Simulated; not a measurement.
PBE against r2SCAN: BeO, electrons 7.0×10^21 cm⁻³

Base system: BeO in the wurtzite structure (space group P6_3mc, No. 186; a = 2.712 Å, c = 4.405 Å).

(Cell as relaxed with PBE.)

Levels (PAW): PBE (420 eV, no SOC); r2SCAN (500 eV, no spin-orbit coupling).

Each level relaxes its own structure.

```csv
base,PBE,r2SCAN
volume per atom,7.01 Å³,6.85 Å³
lattice parameter a,2.712 Å,2.690 Å
band gap,7.45 eV,8.55 eV
```

Now apply this change: electrons 7.0×10^21 cm⁻³, on a uniform background at fixed cell.

```tsv
quantity	PBE	r2SCAN
Fermi level relative to the doped band's edge (positive inside the band; to 0.05 eV)	+1.45 eV	+1.40 eV
shift of the gap caused by the change	-0.16 eV	-0.11 eV
gap between the host's bands	7.29 eV	8.44 eV
```

PBE's Fermi level from band edge lies 0.05 eV above r2SCAN's; PBE's shift of the gap caused by the change lies 0.05 eV below r2SCAN's; PBE's gap between the host's bands lies 1.15 eV below r2SCAN's. Neither level is exact; r2SCAN is the comparison here, not a measurement.

Charged cell with a jellium background: band edges are those of the host's band count, energies are not comparable with the neutral cell, and many-body gap narrowing is missing. No phonon test of stability was made.
